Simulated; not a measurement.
Start of a relaxation of (AlN)6/(TiN)6 rock salt (001) superlattice on AlN -2.0% (AlN held in this type, which need not be the stable form):

```
CELL_PARAMETERS angstrom
      2.82075     0.00000     0.00000
      0.00000     2.82075     0.00000
      0.00000     0.00000    25.68318
ATOMIC_POSITIONS crystal
  Al 0.00000 0.00000 0.00000
  N  0.50000 0.50000 0.00000
  Al 0.50000 0.50000 0.08035
  N  0.00000 0.00000 0.08035
  Al 0.00000 0.00000 0.16071
  N  0.50000 0.50000 0.16071
  Al 0.50000 0.50000 0.24106
  N  0.00000 0.00000 0.24106
  Al 0.00000 0.00000 0.32142
  N  0.50000 0.50000 0.32142
  Al 0.50000 0.50000 0.40177
  N  0.00000 0.00000 0.40177
  Ti 0.00000 0.00000 0.48511
  N  0.50000 0.50000 0.48511
  Ti 0.50000 0.50000 0.57142
  N  0.00000 0.00000 0.57142
  Ti 0.00000 0.00000 0.65773
  N  0.50000 0.50000 0.65773
  Ti 0.50000 0.50000 0.74404
  N  0.00000 0.00000 0.74404
  Ti 0.00000 0.00000 0.83035
  N  0.50000 0.50000 0.83035
  Ti 0.50000 0.50000 0.91667
  N  0.00000 0.00000 0.91667
```

Computed with PBE (plane waves to 420 eV, PAW). Spin–orbit coupling is left out; the runs are not spin-polarised. Its k-point mesh 13×13×2, Fermi–Dirac width 0.05 eV.

Held fixed: cell quantities a, b, angles; free forces relaxed under 0.02 eV/Å.

**Question.** What does it relax into, and how much energy is released?

**Answer.** The energy falls by 0.336 eV, and the end has space group P4/nmm, which the start had and the run cannot lower.

```
CELL_PARAMETERS angstrom
      2.82075     0.00000     0.00000
      0.00000     2.82075     0.00000
      0.00000     0.00000    25.76320
ATOMIC_POSITIONS crystal
  Al 0.00000 0.00000 0.99989
  N  0.50000 0.50000 0.99988
  Al 0.50000 0.50000 0.08034
  N  0.00000 0.00000 0.08040
  Al 0.00000 0.00000 0.16074
  N  0.50000 0.50000 0.16071
  Al 0.50000 0.50000 0.24103
  N  0.00000 0.00000 0.24106
  Al 0.00000 0.00000 0.32144
  N  0.50000 0.50000 0.32137
  Al 0.50000 0.50000 0.40188
  N  0.00000 0.00000 0.40189
  Ti 0.00000 0.00000 0.49008
  N  0.50000 0.50000 0.48344
  Ti 0.50000 0.50000 0.56948
  N  0.00000 0.00000 0.57471
  Ti 0.00000 0.00000 0.65973
  N  0.50000 0.50000 0.65697
  Ti 0.50000 0.50000 0.74204
  N  0.00000 0.00000 0.74480
  Ti 0.00000 0.00000 0.83229
  N  0.50000 0.50000 0.82706
  Ti 0.50000 0.50000 0.91169
  N  0.00000 0.00000 0.91833
```
